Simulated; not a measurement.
Harmonic thermodynamics of FeS2 (Pnnm, relaxed from the marcasite type)

Per mole of formula units at the relaxed static volume; finite displacements on a 4×4×6 mesh, PBEsol, k mesh 8×4×6; sums on an interpolated 8×8×12 mesh. The cell was generated from a structure type, relaxed within its symmetry, and need not be the phase found at ambient conditions. Dynamical quadrupoles are not included in the interpolation of the phonons between the solved wave vectors. Zero-point energy 17.84 kJ/mol.

```
T (K)  F_vib (kJ/mol)  S (J/mol/K)  C_V (J/mol/K)
-----  --------------  -----------  -------------
100             17.67          6.6           17.7
150             17.09         17.2           35.1
200             15.93         29.2           47.4
250             14.18         40.6           55.3
300                 ?            ?              ?
400              5.82         69.5           66.1
600            -11.02         97.3           70.8
800            -32.64        118.0           72.5
1000           -57.92        134.2           73.3
```

### Question
Fill in the missing entries.

### Answer

- 300, F_vib (kJ/mol): 11.88
- 300, S (J/mol/K): 51.2
- 300, C_V (J/mol/K): 60.4

The crystal is held in this phase throughout; melting and phase transitions are not modelled.

The PAW data sets were generated under PBE and serve the other functionals too.
